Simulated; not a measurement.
The parent structure is Si in the diamond structure (space group Fd-3m, No. 227).

```
CELL_PARAMETERS angstrom
      0.00000     2.71688     2.71688
      2.71688     0.00000     2.71688
      2.71688     2.71688     0.00000
ATOMIC_POSITIONS crystal
  Si 0.00000 0.00000 0.00000
  Si 0.25000 0.25000 0.25000
```

Cartesian axes are those of the cell as printed.

Method: plane-wave PAW DFT at the PBEsol level (unnamed code 420 eV), no spin-orbit coupling.

Strains are applied to the cell and any free atomic positions relax.

One change was made to it. Results:

The energy grows by 5.4 meV/atom; the shortest interatomic distance decreases by 0.012 Å to 2.341 Å; the smallest direct gap decreases by 0.355 eV to 2.16 eV.

What was done to the base?
A) tensor shear ε_xy = +1.71 %
B) tensor shear ε_xy = +0.57 %
C) tensor shear ε_xy = +1.43 %

A, tensor shear ε_xy = +1.71 %. For comparison, the energy relative to the base in the other runs: tensor shear ε_xy = +0.57 % gives +0.6 meV/atom; tensor shear ε_xy = +1.43 % gives +3.8 meV/atom.

No phonon test of stability was made.
